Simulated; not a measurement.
**Pressure series in CdGa2Te4**

The reference is CdGa₂Te₄ (space group I-4, No. 82; a = 6.105 Å, c = 11.788 Å).

Cell and atoms are relaxed at each pressure.

Calculations: PBEsol, no spin-orbit coupling.

Computed cases, in order: 0 GPa (base); pressure 0.9 GPa; pressure 2.1 GPa; pressure 4.5 GPa; pressure 9 GPa.

**Question.** Between which two neighbouring cases does the gap turn between direct and indirect?

**Answer.** Between 0 GPa (base) (1.13 eV, direct at Γ) and pressure 0.9 GPa (1.02 eV, indirect, Γ → M). The whole series: 0 GPa (base): 1.13 eV, direct at Γ; pressure 0.9 GPa: 1.02 eV, indirect, Γ → M; pressure 2.1 GPa: 0.88 eV, indirect, Γ → M; pressure 4.5 GPa: 0.66 eV, indirect, Γ → M; pressure 9 GPa: 0.34 eV, indirect, Γ → M.

Spin-orbit coupling, missing from the scalar runs, can matter with Te. Load acts through the strain it causes; cell and atoms are relaxed under it. No phonon test of stability was made. No other phases were tried under pressure.
